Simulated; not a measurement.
# Ni2Si under a change: uniaxial strain ε_xx = +1.63 %

The reference is Ni$_{2}$Si (space group P6_3/mmc, No. 194; a = 3.869 Å, c = 4.917 Å; non-magnetic). Axes: x lies along a and z along c of the hexagonal cell.

One thing is altered: the cell is stretched by 1.63 % along x with no lateral relaxation; the atoms relax in the strained cell.

The values are results of PBEsol (PAW, without spin-orbit coupling), not measurements. Γ-centred 14×14×10 mesh, Fermi–Dirac width 0.05 eV.

Space group: Cmcm (No. 63) (base P6_3/mmc (No. 194))
Energy relative to the base (free energy F): +3.0 meV/atom
Pressure (mean of the normal stresses, compression positive): -3.7 GPa (base 0.0 GPa)
Band gap: zero (base zero)
Largest internal atomic displacement: 0.024 Å
Stress (xx, yy, zz, yz, xz, xy; compression positive): (-5.4, -3.7, -1.9, 0.0, 0.0, 0.0) GPa (rough)

Final structure:

```
CELL_PARAMETERS angstrom
      3.93164     0.00000     0.00000
     -1.96582     3.35029     0.00000
      0.00000     0.00000     4.91668
ATOMIC_POSITIONS crystal
  Si 0.67019 0.34039 0.25000
  Si 0.32981 0.65961 0.75000
  Ni 0.33550 0.67100 0.25000
  Ni 0.66450 0.32900 0.75000
  Ni 0.00000 0.00000 0.50000
  Ni 0.00000 0.00000 0.00000
```

Without a gap, meshes like the base's 14×14×10 leave anisotropic stresses uncertain by several tenths of a GPa, and small strain energies with them. Whether these cells are dynamically stable was not tested. Starting moments died away, wholly or in part, for the base; another magnetic solution may exist. The final runs are not spin-polarised.
